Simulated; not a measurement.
Consider AlN in the zinc blende structure (space group F-43m, No. 216).

```xyz
2
Lattice="0.0000 2.1849 2.1849 2.1849 0.0000 2.1849 2.1849 2.1849 0.0000" Properties=species:S:1:pos:R:3 pbc="T T T"
Al     0.0000     0.0000     0.0000
N      1.0924     1.0924     1.0924
```

Cartesian axes are those of the cell as printed.

Method: r2SCAN, no SOC.

Strains are applied to the cell and any free atomic positions relax; under biaxial strain the out-of-plane vector relaxes too.

One change was made to it. Results:

| quantity | base | after |
|---|---|---|
| pressure (mean of the normal stresses, compression positive) | 0.01 GPa | -3.65 GPa |
| valence-band top at Γ (three highest levels, from the VBM) | – | 0.00, -0.16, -0.16 eV |
| electron mass | 0.51 mₑ along k, 0.33 mₑ across (at X) | 0.47 mₑ along k, 0.35 mₑ across (at X) |
| band gap | 3.94 eV | 3.70 eV |
| volume per atom | 10.43 Å³ | 10.61 Å³ |

Problem. Which of these changes matches the shifts?
(A) biaxial strain +1.50 %, plane normal [001], relaxed out of plane
(B) biaxial strain +0.50 %, plane normal [001], relaxed out of plane
(C) biaxial strain +2.00 %, plane normal [001], relaxed out of plane

Solution. C, biaxial strain +2.00 %, plane normal [001], relaxed out of plane. For comparison, the band gap in the other runs: biaxial strain +1.50 %, plane normal [001], relaxed out of plane gives 3.76 eV; biaxial strain +0.50 %, plane normal [001], relaxed out of plane gives 3.88 eV.

Effective masses come from finite differences of ±0.01 Å⁻¹. Along k means along the line from Γ to the band edge. Whether these cells are dynamically stable was not tested. This is not the structure that AlN has at room temperature and ambient pressure.
